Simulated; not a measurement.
The parent structure is BN in the zinc blende structure (space group F-43m, No. 216; a = 3.606 Å).

Modification: a fraction x = 0.333 of the B sites is given to Ga, ordered in a cell of 6 atoms (starting symmetry P3m1) and fully relaxed.

Levels (PAW): PBEsol (420 eV, without spin-orbit coupling); r2SCAN (500 eV, without spin-orbit coupling); HSE06 (420 eV, no spin-orbit coupling).

At the geometry relaxed with PBEsol, these levels gave the following band gaps, in shuffled order: (a) 3.85 eV, (b) 3.10 eV, (c) 2.52 eV.

Problem. Match each gap to its level.

Solution. (a) HSE06; (b) r2SCAN; (c) PBEsol.

Single points use the geometry relaxed with PBEsol. HSE06 was sampled on its mesh, a few special points and the semilocal edge points, so its gap is an upper bound. These are small ordered cells, not random alloys; other orderings at the same x differ. Stability against distortions was not tested. This is not the structure that GaN has at room temperature and ambient pressure.
